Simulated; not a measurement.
**Rb: x(H) = 0.5, 4 atoms, P2_1/m**

Start from Rb in the bcc (W type) structure (space group Im-3m, No. 229; a = 5.7485 Å).

The other end (x = 1) is H in the bcc (W type) structure (space group Im-3m, No. 229): 2.93 Å³/atom, gap zero. This is a hypothetical atomic metal, not the molecular H₂ that hydrogen forms in nature.

One thing is altered: a fraction x = 0.5 of the Rb sites is given to H, ordered in a cell of 4 atoms (starting symmetry P2_1/m) and fully relaxed.

All numbers come from r2SCAN, spin-orbit coupling left out. Γ-centred meshes: 9×7×7 for the changed cell, 12×12×12 for bcc Rb, 36×36×36 for bcc H. Fermi–Dirac width 0.05 eV.

The volume per atom shrinks by 72.23 Å³ to 22.75 Å³ and the density grows by 1.66 g/cm³, from 1.49 g/cm³ to 3.16 g/cm³. The band gap goes from zero to 2.94 eV and the gap character (in this cell's own zone, which can be folded) amounts to direct at Y₂, but only through folding: in the two-atom CsCl-type cell the gap is indirect, from R to X. The hole mass (principal values) amounts to 0.54 mₑ and the mixing energy comes out as -0.91 eV/atom (to 0.01 eV only: unlike meshes or grids). It is taken against bcc Rb and the hypothetical bcc H, so it is not the formation energy of RbH from Rb and H₂ gas.

Final structure (relaxed to the CsCl type within small residual distortions; RbH's stable form at ambient pressure is rock salt):

```xyz
4
Lattice="3.5699 0.0000 0.0000 0.0000 5.0497 0.0000 -0.0018 0.0000 5.0483" Properties=species:S:1:pos:R:3 pbc="T T T"
Rb     0.0027     1.2624     1.2621
H      1.7846     1.2624     3.7860
Rb     3.5655     3.7873     3.7862
H      1.7836     3.7873     1.2623
```

Cost of the whole job for the changed cell (relaxation, final SCF and bands): about 5 core-minutes (a rough figure).

This is a small ordered cell, not a random alloy; the starting order was lost in the relaxation, which ended in the CsCl type. Masses are band curvatures over ±0.01 Å⁻¹ around the edge. Relaxations keep the symmetry operations of their start: they can reach a higher symmetry, as here, but not a phase that needs a lower one. k-point labels follow each cell's own Brillouin zone.
